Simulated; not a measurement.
# A computed series for AlRu: response to strain

Consider AlRu in the CsCl type structure (space group Pm-3m, No. 221; a = 3.0048 Å; relaxed with 0.1 eV smearing). Axes: x, y, z lie along the cube axes.

Strains are applied to the cell and any free atomic positions relax; under biaxial strain the out-of-plane vector relaxes too.

The values are results of PBE (PAW, no spin-orbit coupling), not measurements.

Notes on the quantities. energy relative to the base: free energy F; pressure: mean of the normal stresses, compression positive.

```csv
change,energy relative to the base,pressure,volume per atom
base,0 meV/atom,0.0 GPa,13.57 Å³
"biaxial strain −2.50 %, plane normal [111], relaxed out of plane",+23 meV/atom,7.4 GPa,13.14 Å³
"biaxial strain −2.08 %, plane normal [111], relaxed out of plane",+16 meV/atom,6.1 GPa,13.20 Å³
"biaxial strain −1.25 %, plane normal [111], relaxed out of plane",+5.6 meV/atom,3.6 GPa,13.34 Å³
"biaxial strain −0.83 %, plane normal [111], relaxed out of plane",+2.4 meV/atom,2.3 GPa,13.42 Å³
"biaxial strain −0.42 %, plane normal [111], relaxed out of plane",+0.6 meV/atom,1.2 GPa,13.49 Å³
"biaxial strain +0.42 %, plane normal [111], relaxed out of plane",+0.6 meV/atom,-1.1 GPa,13.64 Å³
"biaxial strain +0.83 %, plane normal [111], relaxed out of plane",+2.4 meV/atom,-2.2 GPa,13.72 Å³
"biaxial strain +1.25 %, plane normal [111], relaxed out of plane",+5.3 meV/atom,-3.3 GPa,13.80 Å³
"biaxial strain +1.67 %, plane normal [111], relaxed out of plane",+9.4 meV/atom,-4.3 GPa,13.88 Å³
```

Whether these cells are dynamically stable was not tested. All final runs are without spin polarisation.
